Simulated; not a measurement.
# PbO2: response to strain

Base system: PbO2 in the rutile structure (space group P4_2/mnm, No. 136; a = 5.082 Å, c = 3.444 Å). Axes: x, y, z lie along a, b, c of the conventional cell.

Strains are applied to the cell and any free atomic positions relax.

Calculations: PBE, PAW, 420 eV (scalar-relativistic without spin-orbit coupling).

Notes on the quantities. energy relative to the base: free energy F; pressure: mean of the normal stresses, compression positive.

| change | energy relative to the base | shortest interatomic distance | pressure |
|---|---|---|---|
| base | 0 meV/atom | 4.170 bohr | 0.0 GPa |
| uniaxial strain ε_zz = +0.60 % | +0.4 meV/atom | 4.184 bohr | -0.9 GPa |
| uniaxial strain ε_zz = +1.20 % | +1.5 meV/atom | 4.186 bohr | -1.7 GPa |
| uniaxial strain ε_zz = +1.80 % | +3.4 meV/atom | 4.188 bohr | -2.5 GPa |
| uniaxial strain ε_zz = +2.40 % | +5.9 meV/atom | 4.190 bohr | -3.2 GPa |
| uniaxial strain ε_zz = +3.00 % | +9.1 meV/atom | 4.191 bohr | -3.9 GPa |

No phonon test of stability was made. All final runs are without spin polarisation.
